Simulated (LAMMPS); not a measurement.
Symmetric tilt boundaries about [1-10] in Cu (fcc) at 0 K, each the lowest of many starting structures.

All values are model results, not measurements: classical force field (static), pair style eam/alloy, file Cu_mishin1.eam.alloy; code LAMMPS.

| rotation (°) | energy | Σ | excess volume | plane |
|---|---|---|---|---|
| 13.4 | 0.555 J/m² | 73 | 0.12 Å | (1 1 12) |
| 16.1 | 0.593 J/m² | 51 | 0.12 Å | (1 1 10) |
| 20.1 | 0.649 J/m² | 33 | 0.15 Å | (118) |
| 26.5 | 0.719 J/m² | 19 | 0.18 Å | (116) |
| 33.7 | 0.715 J/m² | 107 | 0.22 Å | (3 3 14) |
| 38.9 | 0.619 J/m² | 9 | 0.12 Å | (114) |
| 50.5 | 0.310 J/m² | 11 | 0.15 Å | (113) |
| 55.9 | 0.357 J/m² | 41 | 0.06 Å | (338) |
| 59 | 0.519 J/m² | 33 | 0.06 Å | (225) |
| 70.5 | 0.592 J/m² | 3 | 0.04 Å | (112) |
| 80.6 | 0.634 J/m² | 43 | 0.09 Å | (335) |
| 83 | 0.655 J/m² | 57 | 0.09 Å | (558) |
| 86.6 | 0.633 J/m² | 17 | 0.07 Å | (223) |
| 89.4 | 0.635 J/m² | 99 | 0.06 Å | (7 7 10) |
| 99.4 | 0.486 J/m² | 43 | -0.05 Å | (556) |
| 109 | 0.022 J/m² | 3 | -0.01 Å | (111) |
| 121 | 0.509 J/m² | 33 | 0.20 Å | (554) |
| 130 | 0.702 J/m² | 11 | 0.21 Å | (332) |
| 141 | 0.834 J/m² | 9 | 0.24 Å | (221) |
| 148 | 0.842 J/m² | 27 | 0.20 Å | (552) |
| 153 | 0.808 J/m² | 19 | 0.21 Å | (331) |
| 164 | 0.730 J/m² | 51 | 0.26 Å | (551) |

Caution (rows 13.4; 16.1; 26.5): the lowest energy was reached by under three starts, so a lower structure may have been missed.
